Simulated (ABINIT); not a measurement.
**ABINIT run on HgTe (Cmcm, 4 atoms in the cell): self-consistent single point**

Computed with PBEsol, norm-conserving pseudopotentials (PseudoDojo nc-sr-04 PBEsol standard) (plane waves; ABINIT 10.0.3).

Input as run:

```
# HgTe, PseudoDojo nc-sr-04 PBEsol standard
pp_dirpath "./"
pseudos "Hg.upf, Te.upf"
acell 4.6759997874 4.6759997874 5.9199210000 Angstrom
rprim
         0.6534138449   -0.7570008899    0.0000000000
         0.6534138449    0.7570008899    0.0000000000
         0.0000000000    0.0000000000    1.0000000000
natom 4
ntypat 2
znucl 80 52
typat 1 1 2 2
xcart
         5.7737992813    2.0997184072    8.3902720271
         5.7737992813   -2.0997184072    2.7967573424
         5.7737992813   -3.8102631383    8.3902720271
         5.7737992813    3.8102631383    2.7967573424
ecut 41
occopt 3
tsmear 0.00367493
nband 46
kptopt 1
ngkpt 5 5 4
nshiftk 1
shiftk 0 0 0
nstep 100
toldfe 1.0e-09
prtwf 0
prtden 0
enunit 2
```

Output, abridged:

```
 Symmetries : space group Cm c m (# 63); Bravais oC (1-face-center ortho.)

 -outvars: echo values of preprocessed input variables --------
            acell      8.8363589956E+00  8.8363589956E+00  1.1187029418E+01 Bohr
             ecut      4.10000000E+01 Hartree
           enunit           2
              ixc     -116133
         kptrlatt        5    0    0      0    5    0      0    0    4
          kptrlen      4.41817950E+01
            natom           4
            nband          46
            ngfft          54      54      72
             nkpt          27
            nstep         100
             nsym           8
           ntypat           2
           occopt           3
            rprim      6.5341384490E-01 -7.5700088990E-01  0.0000000000E+00
                       6.5341384490E-01  7.5700088990E-01  0.0000000000E+00
                       0.0000000000E+00  0.0000000000E+00  1.0000000000E+00
          spgroup          63
           toldfe      1.00000000E-09 Hartree
           tsmear      3.67493000E-03 Hartree
            typat      1  1  2  2
             xred      3.4304999854E-01  6.5694999714E-01  7.4999999782E-01
                       6.5694999714E-01  3.4304999854E-01  2.4999999782E-01
                       7.8480999658E-01  2.1518999910E-01  7.4999999782E-01
                       2.1518999910E-01  7.8480999658E-01  2.4999999782E-01
            znucl       80.00000   52.00000

== DATASET  1 ==================================================================

 Real(R)+Recip(G) space primitive vectors, cartesian coordinates (Bohr,Bohr^-1):
 R(1)=  5.7737993 -6.6891316  0.0000000  G(1)=  0.0865981 -0.0747481  0.0000000
 R(2)=  5.7737993  6.6891316  0.0000000  G(2)=  0.0865981  0.0747481  0.0000000
 R(3)=  0.0000000  0.0000000 11.1870294  G(3)=  0.0000000  0.0000000  0.0893892
 Unit cell volume ucvol=  8.6412427E+02 bohr^3
 Angles (23,13,12)=  9.00000000E+01  9.00000000E+01  9.84010232E+01 degrees

 getcut: wavevector=  0.0000  0.0000  0.0000  ngfft=  54  54  72
         ecut(hartree)=     41.000   => boxcut(ratio)=   2.12014

12 -116133 3 -1 1246                          pspcod,pspxc,lmax,lloc,mmax
     nproj     2     2     2     1

12 -116133 3 -1 1294                          pspcod,pspxc,lmax,lloc,mmax
     nproj     3     2     2     2

   9.70324532E+03                                ecore*ucvol(ha*bohr**3)

_setup2: Arith. and geom. avg. npw (full set) are   10836.390   10836.383

--- !BeginCycle
solver: {iscf: 7, nstep: 100, nline: 4, wfoptalg: 0, }
tolerances: {toldfe: 1.00E-09, }
...

     iter   Etot(hartree)      deltaE(h)  residm     vres2
 ETOT  1  -541.46201966077    -5.415E+02 5.175E-01 5.186E+02
 ETOT  2  -542.28087239204    -8.189E-01 2.183E-02 2.681E+02
 ETOT  3  -542.31349625985    -3.262E-02 5.210E-03 4.564E+00
 ETOT  4  -542.31389685663    -4.006E-04 2.195E-03 7.389E-01
 ETOT  5  -542.31398945294    -9.260E-05 6.444E-04 5.931E-03
 ETOT  6  -542.31398958516    -1.322E-07 1.049E-03 2.272E-03
 ETOT  7  -542.31398980891    -2.238E-07 7.811E-04 2.017E-05
 ETOT  8  -542.31398981181    -2.897E-09 1.501E-03 3.719E-06
 ETOT  9  -542.31398981235    -5.350E-10 9.144E-04 1.518E-07
 ETOT 10  -542.31398981237    -2.842E-11 1.228E-03 8.086E-09

 At SCF step   10, etot is converged :
  for the second time, diff in etot=  2.842E-11 < toldfe=  1.000E-09

 Cartesian components of stress tensor (hartree/bohr^3)
  sigma(1 1)=  1.96062418E-04  sigma(3 2)=  0.00000000E+00
  sigma(2 2)=  1.41392013E-04  sigma(3 1)=  0.00000000E+00
  sigma(3 3)=  1.94181327E-04  sigma(2 1)=  0.00000000E+00

 ----iterations are completed or convergence reached----

 reduced coordinates (array xred) for    4 atoms
       0.343049998536      0.656949997144      0.749999997818
       0.656949997144      0.343049998536      0.249999997818
       0.784809996578      0.215189999102      0.749999997818
       0.215189999102      0.784809996578      0.249999997818
 cartesian forces (eV/Angstrom) at end:
    1      0.00000000000000    -0.04296741328016    -0.00000000000000
    2      0.00000000000000     0.04296741328016    -0.00000000000000
    3     -0.00000000000000     0.32076207254805    -0.00000000000000
    4      0.00000000000000    -0.32076207254805    -0.00000000000000
 frms,max,avg= 1.3212021E-01 3.2076207E-01   0.000E+00  0.000E+00  0.000E+00 e/A
 length scales=  8.836358995617  8.836358995617 11.187029418319 bohr
              =  4.675999787400  4.675999787400  5.919921000000 angstroms
 Fermi (or HOMO) energy (hartree) =   0.18127   Average Vxc (hartree)=  -0.36969
 Eigenvalues (hartree) for nkpt=  27  k points:
 kpt#   1, nband= 46, wtk=  0.01000, kpt=  0.0000  0.0000  0.0000 (reduced coord)
  -4.03291   -4.03291   -2.13229   -2.13229   -2.13193   -2.13187   -2.13107   -2.13104
  -1.16053   -1.16046   -1.16045   -1.16043   -1.15880   -1.15879   -1.15879   -1.15875
  -1.15822   -1.15820   -0.23990   -0.20458   -0.05895   -0.05604   -0.05509   -0.05317
  -0.05310   -0.05071   -0.04805   -0.04697   -0.04556   -0.02902    0.05213    0.08734
   0.08891    0.09753    0.14873    0.16300    0.16839    0.17808    0.33431    0.36884
   0.40581    0.42032    0.43681    0.44817    0.49198    0.49595
      occupation numbers for kpt#   1
   2.00000    2.00000    2.00000    2.00000    2.00000    2.00000    2.00000    2.00000
   2.00000    2.00000    2.00000    2.00000    2.00000    2.00000    2.00000    2.00000
   2.00000    2.00000    2.00000    2.00000    2.00000    2.00000    2.00000    2.00000
   2.00000    2.00000    2.00000    2.00000    2.00000    2.00000    2.00000    2.00000
   2.00000    2.00000    1.99971    1.98621    1.94160    1.40874    0.00000    0.00000
   0.00000    0.00000    0.00000    0.00000    0.00000    0.00000
 prteigrs : prtvol=0 or 1, do not print more k-points.

 Fermi (or HOMO) energy (eV) =   4.93257   Average Vxc (eV)= -10.05985
 Eigenvalues (   eV  ) for nkpt=  27  k points:
 kpt#   1, nband= 46, wtk=  0.01000, kpt=  0.0000  0.0000  0.0000 (reduced coord)
-109.74099 -109.74097  -58.02268  -58.02262  -58.01265  -58.01114  -57.98932  -57.98859
 -31.57976  -31.57766  -31.57745  -31.57700  -31.53267  -31.53237  -31.53228  -31.53132
 -31.51669  -31.51610   -6.52792   -5.56702   -1.60420   -1.52498   -1.49904   -1.44690
  -1.44499   -1.37990   -1.30754   -1.27818   -1.23987   -0.78972    1.41859    2.37661
   2.41945    2.65389    4.04727    4.43554    4.58218    4.84576    9.09711   10.03664
  11.04256   11.43760   11.88611   12.19539   13.38758   13.49555
 prteigrs : prtvol=0 or 1, do not print more k-points.

--- !EnergyTerms
comment             : Components of total free energy in Hartree
kinetic             :  2.08777993686712E+02
hartree             :  1.48640306150320E+02
xc                  : -1.03368679957326E+02
Ewald energy        : -3.06196519006020E+02
psp_core            :  1.12289929681529E+01
local_psp           : -4.54081230582876E+02
non_local_psp       : -4.73122197613341E+01
internal            : -5.42311356502371E+02
'-kT*entropy'       : -2.63331000279909E-03
total_energy        : -5.42313989812374E+02
total_energy_eV     : -1.47571141494326E+04
band_energy         : -6.56377889664384E+01
...

-Cartesian components of stress tensor (GPa)         [Pressure= -5.2138E+00 GPa]
- sigma(1 1)=  5.76835451E+00  sigma(3 2)=  0.00000000E+00
- sigma(2 2)=  4.15989596E+00  sigma(3 1)=  0.00000000E+00
- sigma(3 3)=  5.71301093E+00  sigma(2 1)=  0.00000000E+00

 Calculation completed.
```

The run converged in 10 iterations.

The starting cell comes from a database of computed structures (which also holds hypothetical and non-ambient phases and stackings), without a prior relaxation at this level. Its lattice was rescaled by a random factor within 2.5 % of one. With a pressure of about -5 GPa the cell is away from its equilibrium volume at this level. The run gives no clean gap (levels at the Fermi energy touch, overlap or are partly filled at this smearing), which alone does not show that the compound is a metal.

Cost on one core of a shared machine: roughly 20 min.
